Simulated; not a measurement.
## Response to strain in Ti

Base system: Ti in the hcp (Mg type) structure (space group P6_3/mmc, No. 194; a = 2.940 Å, c = 4.654 Å; relaxed with 0.1 eV smearing). Axes: x lies along a and z along c of the hexagonal cell.

Strains are applied to the cell and any free atomic positions relax.

Calculations: plane-wave PAW DFT at the PBE level (unnamed code 420 eV), no SOC.

Candidates:
(a) uniaxial strain ε_zz = +1.50 %
(b) uniaxial strain ε_zz = −2.00 %
(c) uniaxial strain ε_zz = −2.50 %
(d) uniaxial strain ε_zz = −3.00 %

Notes on the quantities. energy relative to the base: free energy F.

### Question
Order them by energy relative to the base, highest first.

### Answer
(d) uniaxial strain ε_zz = −3.00 % (+9.6 meV/atom), (c) uniaxial strain ε_zz = −2.50 % (+6.6 meV/atom), (b) uniaxial strain ε_zz = −2.00 % (+4.2 meV/atom), (a) uniaxial strain ε_zz = +1.50 % (+2.2 meV/atom)

Whether these cells are dynamically stable was not tested. The final runs are not spin-polarised.
